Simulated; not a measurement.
**Defect calculation: Y on the Ta site in epsilon TaN**

Computed with PBE, PAW (plane waves to 420 eV). Details: 72-site cell; 4×4×4 Γ-centred k-points; start: the Ta(1) site; no spin–orbit coupling; finite-size errors of tenths of an eV; the relaxation kept the symmetry of the starting site; flagged in the runs: a host that isn't quite at rest in this cell.

Neighbours after relaxation, in Å: of the Y atom: N 2.20, N 2.20, N 2.20, Ta 2.98, Ta 2.98.

Formation energies E_f are those of the neutral cell. Chemical conditions: N-richest allowed (Δμ(Ta) = -1.66 eV, Δμ(Y) = -2.73 eV, bounded by Ta3N5 (Cmcm), YN (Fm-3m); only phases computed here count, gases as isolated molecules at 0 K); Ta-richest allowed (Δμ(Ta) = -0.41 eV, Δμ(Y) = -1.48 eV, bounded by Ta2N (P-31m), YN (Fm-3m); only phases computed here count, gases as isolated molecules at 0 K). Reference phases: Ta: bcc Ta, Y: hcp Y.

| charge | moment (μB) | point group | largest move off a lattice site (Å) | E_f, N-richest allowed (eV) | E_f, Ta-richest allowed (eV) |
|---|---|---|---|---|---|
| 0 | not spin-polarised | D3h | 0.15 | 1.05 | 1.05 |

Point groups are those of the whole cell at tolerances of 0.03 and 0.1 Å ("near" where only the looser one holds); none is given for unsettled states.

Flagged in the runs: a host that isn't quite at rest in this cell.

All states together cost about 40 core-minutes (a rough figure).
